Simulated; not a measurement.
CsSnI3: response to strain

Take CsSnI3 in the cubic perovskite structure (space group Pm-3m, No. 221) as the base.

```
CsSnI3
1.0
    6.27131     0.00000     0.00000
    0.00000     6.27131     0.00000
    0.00000     0.00000     6.27131
Cs Sn I
1 1 3
Direct
  0.00000   0.00000   0.00000
  0.50000   0.50000   0.50000
  0.50000   0.00000   0.50000
  0.00000   0.50000   0.50000
  0.50000   0.50000   0.00000
```

Cartesian axes are those of the cell as printed.

Strains are applied to the cell and any free atomic positions relax; under biaxial strain the out-of-plane vector relaxes too.

Level of theory: PBE, spin-orbit coupling left out.

Notes on the quantities. in-plane stress: mean in-plane stress (compression positive). out-of-plane strain: relative to the base's height. The strained rows don't extrapolate to zero at zero strain, so this column carries a numerical offset from the relaxations, as large as its smaller entries. The +0.12 % is no sign of a negative Poisson ratio; compare strained rows with each other, as the step from the base to the first of them also holds this offset.

| variant | in-plane stress | out-of-plane strain | band gap | hole mass |
|---|---|---|---|---|
| base | – | – | 0.45 eV | 0.048 mₑ (at R) |
| biaxial strain +0.60 %, plane normal [001], relaxed out of plane | -0.1 GPa | +0.12 % | 0.50 eV | 0.054 mₑ (at R) |
| biaxial strain +1.20 %, plane normal [001], relaxed out of plane | -0.4 GPa | -0.05 % | 0.52 eV | 0.059 mₑ (at R) |
| biaxial strain +1.80 %, plane normal [001], relaxed out of plane | -0.6 GPa | -0.22 % | 0.54 eV | 0.061 mₑ out of plane, 0.064 mₑ in plane (at R) |
| biaxial strain +2.40 %, plane normal [001], relaxed out of plane | -0.7 GPa | -0.39 % | 0.57 eV | ? |
| biaxial strain +3.00 %, plane normal [001], relaxed out of plane | -0.9 GPa | -0.52 % | ? | 0.065 mₑ out of plane, 0.076 mₑ in plane (at R) |

Some entries are withheld; estimate them.


- biaxial strain +2.40 %, plane normal [001], relaxed out of plane, hole mass: 0.063 mₑ out of plane, 0.070 mₑ in plane (at R)
- biaxial strain +3.00 %, plane normal [001], relaxed out of plane, band gap: 0.59 eV

With I present, leaving out spin-orbit coupling can change the band edges. Effective masses come from finite differences of ±0.01 Å⁻¹. Whether these cells are dynamically stable was not tested. Many cubic perovskites are stable only at high temperature; tilts and polar distortions were not tested.
